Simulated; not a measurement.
**Te_Se (monolayer 1H WSe2 host)**

Method: PBE, PAW (plane waves to 420 eV). Cell and caveats: 48-site cell; 3×3×1 Γ-centred k-points; start: the Se site; no spin–orbit coupling.

Neighbours after relaxation, in Å: of the Te atom: W 2.73, W 2.73, W 2.73.

| charge | moment (μB) | point group | largest move off a lattice site (Å) |
|---|---|---|---|
| 0 | not spin-polarised | C3v | 0.27 |

Point groups are those of the whole cell at tolerances of 0.03 and 0.1 Å ("near" where only the looser one holds); none is given for unsettled states.

All states together cost roughly 90 core-minutes.
